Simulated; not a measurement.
# How far to go with the k-point mesh: CuGaSe₂ (C2, 8 atoms in the cell)

```yaml
crystal:
  lattice:
    - [-2.79097, 2.79097, 5.48245]
    - [2.79097, -2.79097, 5.48245]
    - [2.79097, 2.79097, -5.48245]
  atoms:
    - { symbol: Ga, position: [0.50456, 0.50456, 0.00000] }
    - { symbol: Ga, position: [0.25000, 0.75000, 0.50000] }
    - { symbol: Cu, position: [0.00000, 0.00000, 0.00000] }
    - { symbol: Cu, position: [0.75000, 0.25000, 0.50000] }
    - { symbol: Se, position: [0.87500, 0.87500, 0.50000] }
    - { symbol: Se, position: [0.12500, 0.62500, 0.00000] }
    - { symbol: Se, position: [0.37500, 0.37500, 0.50000] }
    - { symbol: Se, position: [0.62500, 0.12500, 0.00000] }
```

Level of theory: PBE (plane waves, PAW).

Base settings: basis.ecutwfc = 30.9 Ry; kpoints.mp_grid.grid = 3 3 3; hamiltonian.xc = pbe; hamiltonian.pseudopotentials = {kind: paw} (the program's default PAW files); scf.occupations.method = fermi_dirac; scf.occupations.width = 0.0007 Ry.

Only quantities that move along the ladder and can be compared are tabulated.

The starting cell has typed, rounded lattice constants, without a prior relaxation at this level. Its lattice was rescaled by up to half a per cent. One atom was moved a little off its site on purpose. In the base run, with a pressure of about 4 GPa the cell is away from its equilibrium volume at this level.

Steps (kpoints.mp_grid.grid): 2 2 2; 3 3 3; 4 4 4; 5 5 5; 6 6 6; 7 7 7; 8 8 8; 9 9 9; 10 10 10; 11 11 11; 12 12 12.

What is the coarsest kpoints.mp_grid.grid that holds the forces within 0.01 eV/Å of the last step, with all finer ones?

4 4 4; the step before is off by 0.025 eV/Å.

What is the coarsest kpoints.mp_grid.grid that holds the free energy within 1 meV/atom of the last step, with all finer ones?

5 5 5; the step before is off by 1.2 meV/atom.

```tsv
kpoints.mp_grid.grid	free energy less the last step's (meV/atom)	largest difference of a force vector from the last step's (eV/Å)	gap on the mesh (eV)
2 2 2	32.70	0.070	0.296
3 3 3	5.41	0.025	0.306
4 4 4	1.19	0.008	0.310
5 5 5	0.36	0.003	0.312
6 6 6	0.13	0.001	0.312
7 7 7	0.06	0.001	0.313
8 8 8	0.03	0.000	0.313
9 9 9	0.01	0.000	0.313
10 10 10	0.01	0.000	0.313
11 11 11	0.00	0.000	0.313
12 12 12	0.00	0.000	0.313
```

Left out of this page: 1 run of the series stopped by limits of time or memory.

Keys are those of the program.
